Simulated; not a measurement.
A run: BaAg2GeS4 with a change (tensor shear ε_xz = +1.60 %); PBEsol, no SOC.

Input:

Input:
```yaml
crystal:
  lattice:
    - [-3.2987877406, 3.3631909937, 3.9713922613]
    - [3.4275942468, -3.3631909937, 4.0790143731]
    - [3.2987877406, 3.3631909937, -3.9713922613]
  atoms:
    - { symbol: Ge, position: [0.5, 0.5, 0] }
    - { symbol: Ag, position: [0.75, 0.25, 0.5] }
    - { symbol: Ag, position: [0.25, 0.75, 0.5] }
    - { symbol: S, position: [0.5337544594, 0.5337544594, 0.3835141542] }
    - { symbol: S, position: [0.4662455406, 0.8497596949, 0] }
    - { symbol: S, position: [0.1502403051, 0.1502403051, 0.6164858457] }
    - { symbol: S, position: [0.8497596949, 0.4662455406, 0] }
    - { symbol: Ba, position: [0, 0, 0] }
basis: { ecutwfc: 420, ecutrho_ratio: 4, xc_grid: 2, fft_grid_basis: typed }
kpoints: { mp_grid: { grid: [7, 7, 7] } }
hamiltonian:
  xc: pbesol
  dispersion: none
  pseudopotentials: { kind: paw }
scf: { occupations: { method: fermi_dirac, width: 0.05 }, convergence: { dr2_threshold: 0.0000000008 } }
relax: { f_tol: 0.005, max_steps: 50 }
output: { forces: true, stress: true }
checkpoint: { write: state.ck, write_every: 1000 }
```

Output (explanatory and most iteration lines left out):

```
Relaxation: its limit of steps is 50 (relax.max_steps)
Pseudopotential: Ge, paw, valence charge 14
Pseudopotential: Ag, paw, valence charge 19
Pseudopotential: S, paw, valence charge 6
Pseudopotential: Ba, paw, valence charge 10
Crystal: 8 atoms, lattice volume = 182.071 Å³
Basis set: ecut = 420 eV, 3591 PW (Γ), exchange–correlation on 90×90×90 points (8 copies of the dense FFT grid, shifted against one another)
Bands: 52, of which v1, the nominal top of the filled ones, is band 43 counted from 1 (42 counted from 0)
Symmetry: 2 space group operations
Space group: C2 (ITA 5), of the structure as read, at distance tolerance 5.7e-5 Å
k-points: 100 of 343 (time reversal used)
Functional: x = pbesol(κ = 0.804, μ = 0.12345679012345678), c = pbesol(β = 0.046)
SCF iter   1: F=—  HF=-28706.552257 eV  |F-HF|=—  |Δ(HF+E_count)|=         —  Δρ=5.56e-3  dr2=7.03e-2  ethr=1.77e-3  ⟨swp⟩=8.1  Hψ=22353  notcnv=0  defer=49
SCF iter   2: F=—  HF=-28706.534709 eV  |F-HF|=—  |Δ(HF+E_count)|=   1.75e-2  Δρ=2.05e-3  dr2=1.15e-2  ethr=8.18e-5  ⟨swp⟩=2.0  Hψ=10897  notcnv=0  defer=256
SCF 1 converged in 10 iterations: F = -28706.532449 eV  dr2 = 7.66e-11
relax step   1: F+E_penalty+E_count = -28706.53244885 eV  Δ(F+E_penalty+E_count) = +0.000e0 eV  max|allowed force component| = 3.926e-1 eV/Å  Δτ_max = 0.0000 Å  (10 SCF iters, accepted)
Crystal: 8 atoms, lattice volume = 182.071 Å³
SCF iter   1: F=—  HF=-28706.544143 eV  |F-HF|=—  |Δ(HF+E_count)|=         —  Δρ=1.31e-3  dr2=2.85e-3  ethr=3.11e-6  ⟨swp⟩=2.2  Hψ=16590  notcnv=0  defer=270
SCF iter   2: F=—  HF=-28706.543546 eV  |F-HF|=—  |Δ(HF+E_count)|=   5.97e-4  Δρ=6.90e-4  dr2=7.59e-4  ethr=3.11e-6  ⟨swp⟩=2.7  Hψ=7360  notcnv=0  defer=270
SCF 2 converged in 8 iterations: F = -28706.543440 eV  dr2 = 1.79e-10
relax step   2: F+E_penalty+E_count = -28706.54343973 eV  Δ(F+E_penalty+E_count) = -1.099e-2 eV  max|allowed force component| = 1.695e-1 eV/Å  Δτ_max = 0.0219 Å  (8 SCF iters, accepted)
Crystal: 8 atoms, lattice volume = 182.071 Å³
SCF iter   1: F=—  HF=-28706.546653 eV  |F-HF|=—  |Δ(HF+E_count)|=         —  Δρ=9.29e-4  dr2=1.19e-3  ethr=2.21e-5  ⟨swp⟩=4.0  Hψ=11965  notcnv=0  defer=267
SCF iter   2: F=—  HF=-28706.546446 eV  |F-HF|=—  |Δ(HF+E_count)|=   2.08e-4  Δρ=5.05e-4  dr2=3.48e-4  ethr=1.39e-6  ⟨swp⟩=1.0  Hψ=6000  notcnv=0  defer=267
SCF 3 converged in 8 iterations: F = -28706.546453 eV  dr2 = 1.22e-10
relax step   3: F+E_penalty+E_count = -28706.54645324 eV  Δ(F+E_penalty+E_count) = -3.014e-3 eV  max|allowed force component| = 2.132e-2 eV/Å  Δτ_max = 0.0186 Å  (8 SCF iters, accepted)
Crystal: 8 atoms, lattice volume = 182.071 Å³
SCF iter   1: F=—  HF=-28706.546552 eV  |F-HF|=—  |Δ(HF+E_count)|=         —  Δρ=1.36e-4  dr2=2.58e-5  ethr=2.85e-7  ⟨swp⟩=3.0  Hψ=11346  notcnv=0  defer=267
SCF iter   2: F=—  HF=-28706.546538 eV  |F-HF|=—  |Δ(HF+E_count)|=   1.38e-5  Δρ=7.43e-5  dr2=8.10e-6  ethr=3.00e-8  ⟨swp⟩=1.0  Hψ=6000  notcnv=0  defer=267
SCF 4 converged in 6 iterations: F = -28706.546631 eV  dr2 = 4.38e-10
relax step   4: F+E_penalty+E_count = -28706.54663096 eV  Δ(F+E_penalty+E_count) = -1.777e-4 eV  max|allowed force component| = 4.779e-3 eV/Å  Δτ_max = 0.0026 Å  (6 SCF iters, accepted)
SCF converged after 6 iterations
Free energy (F): -28706.546631 eV
Internal energy: -28706.546601 eV  (E = F + TS)
E sigma→0 (E₀):  -28706.546616 eV
Entropy (-TS):   -0.000030 eV (-0.004 meV/atom)
Fermi energy:    9.169988 eV
--- Forces (eV/Å), atoms counted from 1 ---
  atom   1  Ge     0.00000000     0.00157074     0.00000000
  atom   2  Ag     0.00080176     0.00477795    -0.00093143
  atom   3  Ag    -0.00080176     0.00477795     0.00093143
  atom   4  S     -0.00205935    -0.00297394     0.00001102
  atom   5  S      0.00304697    -0.00232803    -0.00018106
  atom   6  S     -0.00304697    -0.00232803     0.00018106
  atom   7  S      0.00205935    -0.00297394    -0.00001102
  atom   8  Ba    -0.00000000    -0.00052896     0.00000000
--- Stress (GPa, compression-positive) ---
        0.002921       0.000000      -0.571747
        0.000000      -0.024377       0.000000
       -0.571747       0.000000       0.004974
  P = ⅓ Tr σ = -0.0055 GPa (-0.055 kbar)
--- Relaxed structure (4 steps of the walk, 4 accepted, 0 SCFs on fresh bases) ---
  atoms:
    - { symbol: Ge, position: [0.500528294008503, 0.5, 0.0005282940085028602] }
    - { symbol: Ag, position: [0.7490470630479684, 0.24670620131161167, 0.495647026478748] }
    - { symbol: Ag, position: [0.24894082516713642, 0.7532937986883884, 0.502340861736357] }
    - { symbol: S, position: [0.5308655977095573, 0.528315824126666, 0.3838822036899284] }
    - { symbol: S, position: [0.46345443232310657, 0.8467056491797339, 0.0027276194100301007] }
    - { symbol: S, position: [0.15602197023029635, 0.15329435082026616, 0.6167487831433726] }
    - { symbol: S, position: [0.8555663795632626, 0.4716841758733341, 0.002549773582891303] }
    - { symbol: Ba, position: [-0.004424562099830375, -2.6987564563764933e-20, -0.0044245620998303765] }
```

The cells carry an imposed strain or load. Whether these cells are dynamically stable was not tested. The cell was made from BaAg2GeS4 (space group I-42m, No. 121) by this change: tensor shear ε_xz = +1.60 %.
